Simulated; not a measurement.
## Pt: biaxial strain −3.00 %, plane normal [001], relaxed out of plane

Start from Pt in the fcc (Cu type) structure (space group Fm-3m, No. 225; a = 3.9721 Å; relaxed with 0.1 eV smearing). Axes: x, y, z lie along the cube axes.

Modification: biaxial strain −3.00 %, plane normal [001], relaxed out of plane (Cartesian); in-plane vectors clamped, the third vector and the atoms free.

Level of theory: PBE, without spin-orbit coupling. k-mesh 28×28×28 (Γ-centred); smearing 0.1 eV (Fermi–Dirac).

| quantity | base | changed | shift |
|---|---|---|---|
| space group | Fm-3m (No. 225) | I4/mmm (No. 139) | – |
| shortest interatomic distance | 2.809 Å | 2.724 Å | -0.0843 Å |
| energy relative to the base (free energy F) | 0 meV/atom | +23 meV/atom | +23 meV/atom |
| pressure (mean of the normal stresses, compression positive) | 0.0 GPa | 5.7 GPa | +5.7 GPa |
| band gap | zero | zero | – |
| out-of-plane strain | – | +4.23 % | – |
| ratio −ε⊥/ε∥ | – | 1.41 | – |

Final structure (turned so that z lies along the plane normal):

```xyz
1
Lattice="2.7244 0.0000 0.0000 0.0000 2.7244 0.0000 1.3622 -1.3622 2.0700" Properties=species:S:1:pos:R:3 pbc="T T T"
Pt     0.0000     0.0000     0.0000
```

No phonon test of stability was made. All final runs are without spin polarisation.
